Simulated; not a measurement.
A user runs the unnamed code on Ca2CuO3 (P1, 6 atoms in the cell) and asks whether the run is sound. The aim is a self-consistent single point with DFT, PBEsol, plane waves, default PAW files made with PBE.

Cell that was meant: a = 6.5615 Å, b = 6.5615 Å, c = 6.5615 Å, α = 151.28°, β = 146.44°, γ = 44.74°.

Part of the input:

Unnamed-code input:
```yaml
    - { symbol: O, position: [0.668908, 0.145884, 0.501024] }
basis:
  ecutwfc: 420.0
  ecutrho_ratio: 2
kpoints:
  mp_grid: { grid: [6, 7, 9], shift: [0.5, 0.5, 0.5] }
hamiltonian:
```

Log, with long lists cut:

```
WARN basis.ecutrho_ratio = 2 (ecutrho = 840 eV) is below the records' recommended cutoff
   [... lines left out ...]
PAW frozen core: O, regenerated for the run's functional, and the local potential with it
Initial density: superposition of atomic densities (neutral atoms: chi_scale 0, normalization atom), corrected by the library's trained network
Initial wavefunctions: pseudopotential atomic-orbital guess
Eigensolver: davidson
Functional: x = pbesol(κ = 0.804, μ = 0.12345679012345678), c = pbesol(β = 0.046)
SCF iter   1: F=—  HF=-11864.578198 eV  |F-HF|=—  |Δ(HF+E_count)|=         —  Δρ=1.54e-2  dr2=1.41e-1  ethr=1.77e-3  ⟨swp⟩=8.2  Hψ=31246  notcnv=0
all-band conjugate gradients solve this SCF's bands
preconditioner: auto → LDOS
SCF iter   2: F=—  HF=-11864.660725 eV  |F-HF|=—  |Δ(HF+E_count)|=   8.25e-2  Δρ=2.86e-2  dr2=4.42e-1  ethr=2.48e-4  ⟨swp⟩=2.4  Hψ=14614  notcnv=0  defer=219  recentre
   [... lines left out ...]
SCF iter   8: F=—  HF=-11864.537379 eV  |F-HF|=—  |Δ(HF+E_count)|=   1.24e-6  Δρ=2.08e-5  dr2=8.38e-7  ethr=9.96e-9  ⟨swp⟩=2.5  Hψ=9801  notcnv=0  defer=219
SCF iter   9: F=—  HF=-11864.537379 eV  |F-HF|=—  |Δ(HF+E_count)|=   1.55e-7  Δρ=1.37e-5  dr2=2.13e-7  ethr=1.47e-9  ⟨swp⟩=2.1  Hψ=8872  notcnv=0  defer=219
SCF iter  10: F=-11864.537379 eV  HF=-11864.537379 eV  |F-HF|=1.34e-9  |Δ(HF+E_count)|=   4.85e-8  Δρ=3.31e-6  dr2=1.08e-8  ethr=1.75e-10  ⟨swp⟩=8.8  Hψ=25676  notcnv=0
SCF 1 converged in 10 iterations: F = -11864.537379 eV  dr2 = 1.08e-8
Free energy (F): -11864.537379 eV
Internal energy: -11864.514056 eV  (E = F + TS)
E sigma→0 (E₀):  -11864.525718 eV
Entropy (-TS):   -0.023323 eV (-3.887 meV/atom)
Fermi energy:    10.506830 eV
--- Forces (eV/Å), atoms counted from 1 ---
  atom   1  Ca     0.05014656    -0.22488008     0.60855909
  atom   2  Ca    -0.02441677     0.23608201     0.00775497
  atom   3  Cu    -0.12238325     1.12122833    -0.91676586
  atom   4  O      0.02346819    -0.53233121    -0.30155489
  atom   5  O     -0.01282512    -0.24221251    -0.31267705
  atom   6  O      0.08600927    -0.35786528     0.91467637
--- Stress (GPa, compression-positive) ---
       -1.031274      -0.119815      -0.131010
   [... lines left out ...]
  P = ⅓ Tr σ = -0.6691 GPa (-6.691 kbar)
  The stress holds the Pulay correction, which leaves out the density cutoff's part. Without it, at fixed plane waves, as pw.x and ABINIT print it …
settings of this run that can trade accuracy for cost: basis.ecutrho_ratio < 4. Do not mix this run's numbers with those of runs without the same settings …
```

Task: Is this run sound? If not, what is wrong?

Result: The run is not sound. The fault is a density cutoff or grid that is too coarse. The charge density holds wave vectors up to twice those of the orbitals (four times the energy cutoff), and augmentation charges need more still. To fix it, restore the density cutoff. The run converged in 10 iterations without an error; against the sound input the free energy drops by 5.3 meV/atom, the pressure goes from -1.32 to -0.67 GPa and the largest force hardly changes (1.455 to 1.453 eV/Å). The full log also holds (shortened here): “WARN basis.ecutrho_ratio = 2 (ecutrho = 840 eV) is below the records' recommended cutoff”. At a fixed set of plane waves, without the program's Pulay estimate, the pressure is -1.22 GPa against -1.87 GPa.

An input that runs soundly differs in these lines (not the only fix; some lines may just follow from the change or write a value another way):
```diff
-  ecutrho_ratio: 2
```

With that input, the run converged in 9 iterations: free energy E − TS (on the zero of these files) -11864.5054 eV; Fermi level (on the code's own zero) 10.51 eV; pressure -1.32 GPa; largest force (vector length) 1.455 eV/Å (DFT, PBEsol, plane waves, default PAW files made with PBE).

On the sound input: the starting cell comes from a database of computed structures (which also holds hypothetical and non-ambient phases and stackings), without a prior relaxation at this level. Its atoms were displaced at random from the sites of space group no. 71. Spin polarisation is off; with an odd number of electrons in the cell that forces a metal, and a magnetic state may lie lower. Forces in this geometry exceed 1 eV/Å. The unnamed code's pressure includes its estimate of the finite-basis (Pulay) stress. Without the estimate this run gives -1.87 GPa.
